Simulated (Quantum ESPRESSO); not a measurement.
Short convergence ladders for a (100) slab of SnO2 (cut from a parent of space group no. 136; 6 atoms in the cell)

```yaml
crystal:
  lattice:
    - [4.72578, 0.00000, 0.00000]
    - [0.00000, 3.18043, 0.00000]
    - [0.00000, 0.00000, 18.18709]
  atoms:
    - { symbol: Sn, position: [0.00000, 0.00000, 0.56496] }
    - { symbol: Sn, position: [0.50000, 0.50000, 0.43504] }
    - { symbol: O, position: [0.30700, 0.00000, 0.38489] }
    - { symbol: O, position: [0.19300, 0.50000, 0.51481] }
    - { symbol: O, position: [0.80700, 0.50000, 0.61511] }
    - { symbol: O, position: [0.69300, 0.00000, 0.48519] }
```

Base method: PBE, GBRV 1.5 ultrasoft (PBE) pseudopotentials (plane waves; Quantum ESPRESSO 7.5).

Base settings: ecutwfc = 40 Ry; ecutrho = 200 Ry; occupations = smearing; smearing = fd; degauss = 0.000734986 Ry; mixing_mode = local-TF; potentials = {Sn: sn_pbe_v1.4.uspp.F.UPF, O: o_pbe_v1.2.uspp.F.UPF}; K_POINTS = automatic 3 4 1 0 0 0; conv_thr = 1e-11 Ry; mixing_beta = 0.2.

The count of work is k-points × plane waves × bands × iterations; it is no time. Core times come from one kind of shared machine, to one figure; runs under 30 s give none.

**The vacuum**

The mesh stays at the base's, so the ladder's end is converged at best in this setting alone.

Only quantities that move along the ladder and can be compared are tabulated; the gap is left out on so coarse a mesh.

| vacuum between outermost atoms (Å) | free energy less the last step's (meV/atom) | largest difference of a force vector from the last step's (eV/Å) | count of work / last | core time / last (rough) |
|---|---|---|---|---|
| 3.0 | -15.45 | 0.095 | 0.17 | 0.2 |
| 5.0 | -0.69 | 0.004 | 0.19 | 0.2 |
| 14.0 | -0.01 | 0.000 | 0.38 | 0.4 |
| 30.0 | 0.00 | 0.000 | 1.0 | 1 |

Smallest vacuum between outermost atoms (Å) that holds the forces within 0.02 eV/Å of the last step, with all finer ones: 5.0, at 0.19 of the last step's count of work and about 0.2 of the last step's time; the step before is off by 0.095 eV/Å.

Smallest vacuum between outermost atoms (Å) that holds the free energy within 0.5 meV/atom of the last step, with all finer ones: 14.0, at 0.38 of the last step's count of work and about 0.4 of the last step's time; the step before is off by 0.69 meV/atom.

**The k-point mesh**

Only quantities that move along the ladder and can be compared are tabulated.

```tsv
K_POINTS	free energy less the last step's (meV/atom)	largest difference of a force vector from the last step's (eV/Å)	gap on the mesh (eV)	count of work / last	core time / last (rough)
automatic 2 2 1 0 0 0	114.71	0.350	1.631	0.084	0.2
automatic 3 4 1 0 0 0	2.86	0.007	1.538	0.100	0.2
automatic 3 5 1 0 0 0	0.70	0.003	1.540	0.11	0.2
automatic 11 17 1 0 0 0	0.00	0.000	1.507	1.0	1
```

Coarsest K_POINTS that holds the forces within 0.02 eV/Å of the last step, with all finer ones: automatic 3 4 1 0 0 0, at 0.100 of the last step's count of work and about 0.2 of the last step's time; the step before is off by 0.35 eV/Å.

Coarsest K_POINTS that holds the free energy within 2 meV/atom of the last step, with all finer ones: automatic 3 5 1 0 0 0, at 0.11 of the last step's count of work and about 0.2 of the last step's time; the step before is off by 2.9 meV/atom.

**The plane-wave cutoff**

Moved along: ecutrho.

The mesh stays at the base's, so the ladder's end is converged at best in this setting alone.

Only quantities that move along the ladder and can be compared are tabulated; the gap is left out on so coarse a mesh.

| ecutwfc | free energy less the last step's (meV/atom) | largest difference of a force vector from the last step's (eV/Å) | count of work / last | core time / last (rough) |
|---|---|---|---|---|
| 20 Ry | 2979.58 | 0.137 | 0.14 | 0.1 |
| 28 Ry | 455.50 | 0.031 | 0.24 | 0.3 |
| 40 Ry | 64.04 | 0.006 | 0.37 | 0.3 |
| 80 Ry | 0.00 | 0.000 | 1.0 | 1 |

Coarsest ecutwfc that holds the free energy within 5 meV/atom: not settled: the last two steps still differ by 64 meV/atom, over half the tolerance, so the ladder does not show it.

Coarsest ecutwfc that holds the forces within 0.02 eV/Å of the last step, with all finer ones: 40 Ry, at 0.37 of the last step's count of work and about 0.3 of the last step's time; the step before is off by 0.031 eV/Å.

On the base run: the starting cell has typed, rounded lattice constants, without a prior relaxation at this level. The slab is cut from that crystal, and its faces are unrelaxed. Its lattice was rescaled by up to half a per cent. Spin polarisation is off, though cut faces can carry moments; a gap of a slab can lie between surface states. In the base run, forces exceed 1 eV/Å.
